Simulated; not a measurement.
# KF with two functionals, K interstitial

Base system: a 16-atom supercell of KF in the rock salt structure (space group Fm-3m, No. 225; a = 5.421 Å) at its relaxed geometry.

(Cell as relaxed with PBE.)

Levels (PAW): PBE (420 eV, without spin-orbit coupling); r2SCAN (500 eV, no SOC).

Each level relaxes its own structure.

One thing is altered: one K atom is added in an open site, starting 2.12 Å from the nearest host atom, atoms relaxed at fixed cell, starting from a slightly rattled geometry.

| quantity | PBE | r2SCAN |
|---|---|---|
| final site of the added atom | 4 F at 2.39 Å (tetrahedral) | (withheld) |
| pressure | 6.4 GPa | (withheld) |
| largest displacement of a host atom from its site in the perfect cell | 0.37 Å | (withheld) |

### Question
Predict the r2SCAN column.

### Answer

- final site of the added atom, r2SCAN: 4 F at 2.35 Å (tetrahedral)
- pressure, r2SCAN: 7.4 GPa
- largest displacement of a host atom from its site in the perfect cell, r2SCAN: 0.36 Å

Both levels put the added atom in the same tetrahedral site, with slightly shorter K–F distances in r2SCAN; PBE's pressure lies 0.93 GPa below r2SCAN's. Neither level is exact; r2SCAN is the comparison here, not a measurement.

The cell is small, so the values are those of an ordered compound at a high defect concentration; dilute-limit values will differ. A case with no gap was solved on a k-mesh chosen for an insulator, which is coarse for it. Seeded moments were not kept for K interstitial (started 2.12 Å from the nearest host atom) and K interstitial (started 2.08 Å from the nearest host atom).
